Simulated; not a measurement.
# SnTe: tensor shear ε_xy = +0.86 %

Consider SnTe in the rock salt structure (space group Fm-3m, No. 225; a = 6.409 Å). Axes: x, y, z lie along the cube axes.

Perturbation: a pure shear with ε_xy = ε_yx = 0.0086; the atoms relax in the strained cell.

Level of theory: plane-wave PAW DFT at the PBE level (unnamed code 420 eV), no spin-orbit coupling. Γ-centred 13×13×13 mesh, Fermi–Dirac width 0.05 eV.

| quantity | base | changed | shift |
|---|---|---|---|
| volume per atom | 32.91 Å³ | 32.91 Å³ | 0.00 Å³ |
| space group | Fm-3m (No. 225) | Immm (No. 71) | – |
| shortest interatomic distance | 6.056 bohr | 6.056 bohr | 0.000 bohr |
| energy relative to the base (free energy F) | 0 meV/atom | +0.5 meV/atom | +0.5 meV/atom |
| pressure (mean of the normal stresses, compression positive) | 0.0 GPa | 0.0 GPa | 0.0 GPa |
| band gap | 0.05 eV | zero | – |
| stress (xx, yy, zz, yz, xz, xy; compression positive) (rough) | – | (0.0, 0.0, 0.0, 0.0, 0.0, -0.3) GPa | – |

Final structure:

```xyz
2
Lattice="0.0276 3.2046 3.2046 3.2046 0.0276 3.2046 3.2322 3.2322 0.0000" Properties=species:S:1:pos:R:3 pbc="T T T"
Sn     0.0000     0.0000     0.0000
Te     3.2322     3.2322     3.2046
```

Without a gap, meshes like the base's 13×13×13 leave anisotropic stresses uncertain by several tenths of a GPa, and small strain energies with them. Spin-orbit coupling, missing from the scalar runs, can matter with Te. No phonon test of stability was made. The final runs are not spin-polarised. A zero or small gap of SnTe can be the functional's error rather than a property of the material.
